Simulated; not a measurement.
## Response to strain in ZnF2

The reference is ZnF2 in the rutile structure (space group P4_2/mnm, No. 136; a = 4.8011 Å, c = 3.1749 Å). Axes: x, y, z lie along a, b, c of the conventional cell.

Strains are applied to the cell and any free atomic positions relax.

Level of theory: PBE (PAW; 420 eV plane waves; no spin-orbit coupling).

Notes on the quantities. energy relative to the base: free energy F.

| uniaxial strain ε_xx (%) | energy relative to the base (meV/atom) |
|---|---|
| 0 | 0.0 |
| 0.6 | 0.2 |
| 1.2 | 0.6 |
| 1.8 | ? |
| 2.4 | 2.3 |
| 3 | 3.6 |

Task: Fit ΔE = Aε² + Bε³ (ε in %) to the rows shown and predict the withheld row.

Result: Least squares on the printed values gives A = 0.418 and B = -0.0062 meV/atom (largest residual 0.1 meV/atom); this predicts 1.3 meV/atom, and the run gives 1.4 meV/atom, in agreement.

Whether these cells are dynamically stable was not tested.
